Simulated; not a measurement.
(CaO)n/(NaF)m (001) superlattices, rock salt type

Atoms and period relaxed at a fixed in-plane lattice; gaps on the mesh and listed points. Materials are held in the type named, stable or not.

Method: PBE (plane waves to 420 eV, PAW). Spin–orbit coupling is left out; PBE gaps are too small against experiment.

```
n/m       in-plane lattice  period (Å)  PBE gap (eV)
--------  ----------------  ----------  ------------
(1) 2/14               CaO       37.37             …
(2) 6/6                CaO       28.46          2.96
(3) 14/6               CaO       47.78          2.97
(4) 3/1                NaF        9.78          3.92
(5) 3/13               NaF       37.97          2.90
(6) 6/6                NaF       28.89          3.06
```

Question: Complete the blanks.

Answer: 
- (1) 2/14, PBE gap (eV): 2.79
